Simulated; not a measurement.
Start of a relaxation of (CsPbCl3)8/(CsCaBr3)1 cubic perovskite (001) superlattice on CsPbCl3 (CsPbCl3 and CsCaBr3 held in this type, which need not be the stable form; untilted, as the cell's symmetry holds it, where a distortion can lie lower):

```yaml
crystal:
  lattice:
    - [5.73320, 0.00000, 0.00000]
    - [0.00000, 5.73320, 0.00000]
    - [0.00000, 0.00000, 51.66688]
  atoms:
    - { symbol: Cs, position: [0.00000, 0.00000, 0.00000] }
    - { symbol: Cl, position: [0.50000, 0.50000, 0.00000] }
    - { symbol: Pb, position: [0.50000, 0.50000, 0.05548] }
    - { symbol: Cl, position: [0.50000, 0.00000, 0.05548] }
    - { symbol: Cl, position: [0.00000, 0.50000, 0.05548] }
    - { symbol: Cs, position: [0.00000, 0.00000, 0.11096] }
    - { symbol: Cl, position: [0.50000, 0.50000, 0.11096] }
    - { symbol: Pb, position: [0.50000, 0.50000, 0.16645] }
    - { symbol: Cl, position: [0.50000, 0.00000, 0.16645] }
    - { symbol: Cl, position: [0.00000, 0.50000, 0.16645] }
    - { symbol: Cs, position: [0.00000, 0.00000, 0.22193] }
    - { symbol: Cl, position: [0.50000, 0.50000, 0.22193] }
    - { symbol: Pb, position: [0.50000, 0.50000, 0.27741] }
    - { symbol: Cl, position: [0.50000, 0.00000, 0.27741] }
    - { symbol: Cl, position: [0.00000, 0.50000, 0.27741] }
    - { symbol: Cs, position: [0.00000, 0.00000, 0.33289] }
    - { symbol: Cl, position: [0.50000, 0.50000, 0.33289] }
    - { symbol: Pb, position: [0.50000, 0.50000, 0.38838] }
    - { symbol: Cl, position: [0.50000, 0.00000, 0.38838] }
    - { symbol: Cl, position: [0.00000, 0.50000, 0.38838] }
    - { symbol: Cs, position: [0.00000, 0.00000, 0.44386] }
    - { symbol: Cl, position: [0.50000, 0.50000, 0.44386] }
    - { symbol: Pb, position: [0.50000, 0.50000, 0.49934] }
    - { symbol: Cl, position: [0.50000, 0.00000, 0.49934] }
    - { symbol: Cl, position: [0.00000, 0.50000, 0.49934] }
    - { symbol: Cs, position: [0.00000, 0.00000, 0.55482] }
    - { symbol: Cl, position: [0.50000, 0.50000, 0.55482] }
    - { symbol: Pb, position: [0.50000, 0.50000, 0.61031] }
    - { symbol: Cl, position: [0.50000, 0.00000, 0.61031] }
    - { symbol: Cl, position: [0.00000, 0.50000, 0.61031] }
    - { symbol: Cs, position: [0.00000, 0.00000, 0.66579] }
    - { symbol: Cl, position: [0.50000, 0.50000, 0.66579] }
    - { symbol: Pb, position: [0.50000, 0.50000, 0.72127] }
    - { symbol: Cl, position: [0.50000, 0.00000, 0.72127] }
    - { symbol: Cl, position: [0.00000, 0.50000, 0.72127] }
    - { symbol: Cs, position: [0.00000, 0.00000, 0.77675] }
    - { symbol: Cl, position: [0.50000, 0.50000, 0.77675] }
    - { symbol: Pb, position: [0.50000, 0.50000, 0.83224] }
    - { symbol: Cl, position: [0.50000, 0.00000, 0.83224] }
    - { symbol: Cl, position: [0.00000, 0.50000, 0.83224] }
    - { symbol: Cs, position: [0.00000, 0.00000, 0.88805] }
    - { symbol: Br, position: [0.50000, 0.50000, 0.88805] }
    - { symbol: Ca, position: [0.50000, 0.50000, 0.94419] }
    - { symbol: Br, position: [0.50000, 0.00000, 0.94419] }
    - { symbol: Br, position: [0.00000, 0.50000, 0.94419] }
```

All values below come from PBE (plane waves to 420 eV, PAW). No spin–orbit coupling. Its k-point mesh 4×4×1, Fermi–Dirac width 0.01 eV.

Held fixed: cell quantities a, b, angles; free forces relaxed under 0.02 eV/Å.

Q: What does it relax into, and how much energy is released?

A: The energy falls by 0.082 eV, and the end has space group P4mm, which the start had and the run cannot lower.

```yaml
crystal:
  lattice:
    - [5.73320, 0.00000, 0.00000]
    - [0.00000, 5.73320, 0.00000]
    - [0.00000, 0.00000, 51.66045]
  atoms:
    - { symbol: Cs, position: [0.00000, 0.00000, 0.00092] }
    - { symbol: Cl, position: [0.50000, 0.50000, 0.99921] }
    - { symbol: Pb, position: [0.50000, 0.50000, 0.05517] }
    - { symbol: Cl, position: [0.50000, 0.00000, 0.05569] }
    - { symbol: Cl, position: [0.00000, 0.50000, 0.05569] }
    - { symbol: Cs, position: [0.00000, 0.00000, 0.11065] }
    - { symbol: Cl, position: [0.50000, 0.50000, 0.11049] }
    - { symbol: Pb, position: [0.50000, 0.50000, 0.16617] }
    - { symbol: Cl, position: [0.50000, 0.00000, 0.16618] }
    - { symbol: Cl, position: [0.00000, 0.50000, 0.16618] }
    - { symbol: Cs, position: [0.00000, 0.00000, 0.22155] }
    - { symbol: Cl, position: [0.50000, 0.50000, 0.22154] }
    - { symbol: Pb, position: [0.50000, 0.50000, 0.27714] }
    - { symbol: Cl, position: [0.50000, 0.00000, 0.27709] }
    - { symbol: Cl, position: [0.00000, 0.50000, 0.27709] }
    - { symbol: Cs, position: [0.00000, 0.00000, 0.33263] }
    - { symbol: Cl, position: [0.50000, 0.50000, 0.33256] }
    - { symbol: Pb, position: [0.50000, 0.50000, 0.38816] }
    - { symbol: Cl, position: [0.50000, 0.00000, 0.38808] }
    - { symbol: Cl, position: [0.00000, 0.50000, 0.38808] }
    - { symbol: Cs, position: [0.00000, 0.00000, 0.44369] }
    - { symbol: Cl, position: [0.50000, 0.50000, 0.44359] }
    - { symbol: Pb, position: [0.50000, 0.50000, 0.49918] }
    - { symbol: Cl, position: [0.50000, 0.00000, 0.49910] }
    - { symbol: Cl, position: [0.00000, 0.50000, 0.49910] }
    - { symbol: Cs, position: [0.00000, 0.00000, 0.55478] }
    - { symbol: Cl, position: [0.50000, 0.50000, 0.55463] }
    - { symbol: Pb, position: [0.50000, 0.50000, 0.61016] }
    - { symbol: Cl, position: [0.50000, 0.00000, 0.61004] }
    - { symbol: Cl, position: [0.00000, 0.50000, 0.61004] }
    - { symbol: Cs, position: [0.00000, 0.00000, 0.66598] }
    - { symbol: Cl, position: [0.50000, 0.50000, 0.66566] }
    - { symbol: Pb, position: [0.50000, 0.50000, 0.72101] }
    - { symbol: Cl, position: [0.50000, 0.00000, 0.72070] }
    - { symbol: Cl, position: [0.00000, 0.50000, 0.72070] }
    - { symbol: Cs, position: [0.00000, 0.00000, 0.77753] }
    - { symbol: Cl, position: [0.50000, 0.50000, 0.77672] }
    - { symbol: Pb, position: [0.50000, 0.50000, 0.83169] }
    - { symbol: Cl, position: [0.50000, 0.00000, 0.83086] }
    - { symbol: Cl, position: [0.00000, 0.50000, 0.83086] }
    - { symbol: Cs, position: [0.00000, 0.00000, 0.88880] }
    - { symbol: Br, position: [0.50000, 0.50000, 0.89066] }
    - { symbol: Ca, position: [0.50000, 0.50000, 0.94695] }
    - { symbol: Br, position: [0.50000, 0.00000, 0.94631] }
    - { symbol: Br, position: [0.00000, 0.50000, 0.94631] }
```
